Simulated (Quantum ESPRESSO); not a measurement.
Short convergence ladders for Pb (Fm-3m, 1 atom in the cell)

```yaml
crystal:
  lattice:
    - [-2.46758, 0.00000, 2.46758]
    - [0.00000, 2.46758, 2.46758]
    - [-2.46758, 2.46758, 0.00000]
  atoms:
    - { symbol: Pb, position: [0.00000, 0.00000, 0.00000] }
```

Base method: PBE, GBRV 1.5 ultrasoft (PBE) pseudopotentials (plane waves; Quantum ESPRESSO).

Base settings: ecutwfc = 40 Ry; ecutrho = 200 Ry; occupations = smearing; smearing = gaussian; degauss = 0.0073499 Ry; potentials = {Pb: pb_pbe_v1.uspp.F.UPF}; K_POINTS = automatic 12 12 12 0 0 0; conv_thr = 1e-10 Ry.

The count of work is k-points × plane waves × bands × iterations; it is no time. 

**The width of Gaussian smearing**

In this ladder: K_POINTS = automatic 20 20 20 0 0 0.

Narrow widths need finer meshes than wide ones, so the last steps can hold mesh noise.

Only quantities that move along the ladder and can be compared are tabulated; pressure and forces are left out, as mesh noise rules them at narrow widths.

| degauss | free energy less the last step's (meV/atom) | energy extrapolated to zero width less the last step's (meV/atom) |
|---|---|---|
| 0.073499 Ry | -128.16 | 1.56 |
| 0.036749 Ry | -31.49 | -0.18 |
| 0.02205 Ry | -11.35 | -0.64 |
| 0.0147 Ry | -5.14 | -0.61 |
| 0.0073499 Ry | -1.21 | -0.22 |
| 0.0036749 Ry | 0.00 | 0.00 |

Widest degauss that holds the energy extrapolated to zero width within 1 meV/atom of the last step, with all finer ones: 0.036749 Ry; the step before is off by 1.6 meV/atom.

Widest degauss that holds the free energy within 2 meV/atom: not settled: the last two steps still differ by 1.2 meV/atom, over half the tolerance, so the ladder does not show it.

The extrapolation to zero width removes most of the smearing's effect on the energy.

**The width of cold smearing**

In this ladder: smearing = marzari-vanderbilt; K_POINTS = automatic 20 20 20 0 0 0.

Narrow widths need finer meshes than wide ones, so the last steps can hold mesh noise.

Only quantities that move along the ladder and can be compared are tabulated; pressure and forces are left out, as mesh noise rules them at narrow widths.

| degauss | free energy less the last step's (meV/atom) |
|---|---|
| 0.073499 Ry | -2.10 |
| 0.036749 Ry | -0.61 |
| 0.02205 Ry | -0.80 |
| 0.0147 Ry | -0.79 |
| 0.0073499 Ry | -0.31 |
| 0.0036749 Ry | 0.00 |

State of the free energy at the end of the ladder: still drifting one way, by 0.79 meV/atom over the last two steps, so the last step is no safe reference.

**The number of bands**

The mesh stays at the base's, so the ladder's end is converged at best in this setting alone.

Only quantities that move along the ladder and can be compared are tabulated.

| nbnd | free energy less the last step's (meV/atom) | pressure (GPa) | count of work / last |
|---|---|---|---|
| 7 | 1004.41 | 11.91 | 0.33 |
| 8 | 0.00 | 3.00 | 0.34 |
| 9 | 0.00 | 3.00 | 0.50 |
| 10 | 0.00 | 3.00 | 0.34 |
| 11 | 0.00 | 3.00 | 0.28 |
| 13 | 0.00 | 3.00 | 0.33 |
| 17 | 0.00 | 3.00 | 0.44 |
| 23 | 0.00 | 3.00 | 0.59 |
| 39 | 0.00 | 3.00 | 1.0 |

Coarsest nbnd that holds the free energy within 5 meV/atom of the last step, with all finer ones: 8, at 0.34 of the last step's count of work; the step before is off by 1000 meV/atom.

Coarsest nbnd that holds the pressure within 0.2 GPa of the last step, with all finer ones: 8, at 0.34 of the last step's count of work; the step before is off by 8.9 GPa.

On the base run: the starting cell has typed, rounded lattice constants, without a prior relaxation at this level. Its lattice was rescaled by up to half a per cent.

Left out of this page: 4 runs of the series outside the window shown, repeating another row's setting, or not comparable.
